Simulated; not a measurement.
The structure below was relaxed with PBE, scalar-relativistic without spin-orbit coupling, earlier PAW set, at pressure 100 GPa.

```
ZrSiO4
1.0
   -3.03498     3.03498     2.78787
    3.03498    -3.03498     2.78787
    3.03498     3.03498    -2.78787
O Si Zr
8 2 2
Direct
  0.13047   0.32093   0.80954
  0.61953   0.92907   0.69046
  0.23860   0.92907   0.30954
  0.51140   0.32093   0.19046
  0.67907   0.86953   0.19046
  0.07093   0.76140   0.69046
  0.07093   0.38047   0.30954
  0.67907   0.48860   0.80954
  0.50000   0.50000   0.00000
  0.25000   0.75000   0.50000
  0.75000   0.25000   0.50000
  0.00000   0.00000   0.00000
```

Question: Find the space group and the Wyckoff positions.

Answer: Space group I4₁/amd, origin choice 1 (No. 141); a = b = 6.0700 Å, c = 5.5757 Å, α = β = γ = 90.00°

| atom | site | symmetry | x | y | z |
|---|---|---|---|---|---|
| O | 16h | .m. | 0.3095 | 0.0000 | 0.0709 |
| Si | 4b | -4m2 | 0.0000 | 0.0000 | 0.5000 |
| Zr | 4a | -4m2 | 0.0000 | 0.0000 | 0.0000 |

Question: Describe the coordination.

Answer: The crystal has 24 atoms in its conventional cell. Lattice parameters: a = 6.070 Å, b = 6.070 Å, c = 5.576 Å, α = 90.00°, β = 90.00°, γ = 90.00°. O has 1 Si at 1.528 Å and 1 Zr at 1.920 Å and 1 Zr at 2.130 Å. Si is surrounded by 4 O at 1.528 Å (tetrahedral). Zr has 4 O at 1.920 Å and 4 O at 2.130 Å. (Neighbours: up to the widest gap in distance over summed covalent radii, below 1.35, at either atom; cation-cation and far metal-metal contacts left out.)

Load acts through the strain it causes; cell and atoms are relaxed under it. Whether these cells are dynamically stable was not tested. No other phases were tried under pressure. The cell was made from ZrSiO4 (space group I4_1/amd, No. 141) by this change: pressure 100 GPa.
